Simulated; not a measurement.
A thermal frame of In (body-centred tetragonal), cell In36, with the crystal as the starting point, held near 10 GPa [in the run: it stayed crystalline; mean temperature 311 K (target 300 K); density 8.16 g/cm³, volume -11 % from the start crystal's; cell edges -8, -8, +5 % from the start crystal's; besides heat or pressure, so large a change of shape may be an artefact of the coarse k-mesh, which shows a false gap of about 0.7 eV in this metal, so the cell is not to be read as indium's true shape at this pressure; the level's miss, or another phase or state, may add to it], from MD with PBE at 300 K. Calculation: PBE (plane waves, PAW).

| Property | Result |
|---|---|
| plane-wave cutoff | 420 eV |
| k-points | 2x2x2 mesh shifted by half a step |
| Fermi-Dirac width | 0.086 eV |
| spin | not polarised; no spin-orbit coupling |

A check of the k-sampling: on the last frame of the same run a denser mesh moved the PBE forces by 0.045 eV/Å rms, the static pressure by 0.01 GPa and the free energy by 40 meV/atom.

```xyz
36
Lattice="9.0182 0.0000 0.0000 0.0000 8.9885 0.0000 0.0000 0.0000 10.3780" Properties=species:S:1:pos:R:3:forces:R:3 pbc="T T T"
In   -0.4235    0.1564   -0.0724   0.447  -0.124   0.098
In    1.3295    1.4410    2.6909  -0.015   0.181  -0.462
In   -0.1420   -0.2016    4.9958   0.061   0.610  -0.070
In    1.3775    1.6046    7.6734  -0.348   0.108  -0.111
In   -0.2262    3.1036   -0.1722   0.511   0.109   0.175
In    1.3319    4.4442    2.2730   0.103  -0.056   0.123
In   -0.2360    2.8531    5.0800   0.125   0.103   0.275
In    1.1369    4.6333    7.8923  -0.063   0.056  -0.589
In   -0.2198    6.2403   -0.2689   0.009  -0.206   0.029
In    1.1247    7.4490    2.4089   0.177  -0.002  -0.190
In   -0.5918    5.9068    4.8604   0.264  -0.466   0.286
In    1.2721    7.6475    7.3590   0.049  -0.219   0.826
In    2.6141   -0.2014   -0.2281  -0.120   0.698   0.158
In    4.2823    1.6367    2.6566   0.028  -0.108  -0.658
In    2.9951    0.3789    5.1205  -0.451  -0.062   0.083
In    4.3630    1.5044    7.6397   0.091   0.038  -0.253
In    2.8494    2.8064   -0.1629   0.059   0.153   0.478
In    4.3344    4.5508    2.4524  -0.320   0.060  -0.291
In    2.6391    3.4556    5.2170   0.354  -0.249  -0.112
In    4.1622    4.4229    7.7736   0.029   0.238  -0.210
In    2.8301    6.0097   -0.2019   0.071  -0.800   0.255
In    4.2042    7.5616    2.4905  -0.561   0.188  -0.310
In    2.4317    6.3501    5.0055   0.213  -0.168  -0.246
In    4.3685    7.4489    7.5439  -0.501  -0.030  -0.058
In    5.5770    0.4530   -0.1852  -0.236  -0.370   0.562
In    7.3473    1.4038    2.4589  -0.046   0.972  -0.149
In    5.8927    0.0817    4.9674   0.159  -0.460   0.360
In    7.3414    1.4111    7.8835   0.152   0.975  -0.679
In    5.9508    3.4255   -0.0193  -0.699  -0.264  -0.205
In    7.3601    4.5853    2.3584   0.119  -0.246   0.113
In    5.8933    3.0057    4.9674  -0.459   0.084   0.366
In    7.1192    4.5792    7.5100   0.238  -0.264  -0.014
In    5.8124    6.3550   -0.2511  -0.030   0.228   0.069
In    7.0879    7.5797    2.4039   0.266  -0.547  -0.210
In    5.4258    5.9039    4.9074  -0.007   0.385   0.469
In    7.2534    7.5970    7.4550   0.331  -0.544   0.093
```

| Item | Value |
|---|---|
| free energy on this k-sampling (the code's own zero, frozen cores included) | -201519.3 eV |
| static pressure (no kinetic part) | 9.78 GPa |
| rms force component | 0.337 eV/Å |
| largest force | 1.20 eV/Å on atom 28 |

Static stress tensor (GPa, compression positive):
```
 9.47  -0.05   0.15
-0.05  10.09   0.16
 0.15   0.16   9.78
```
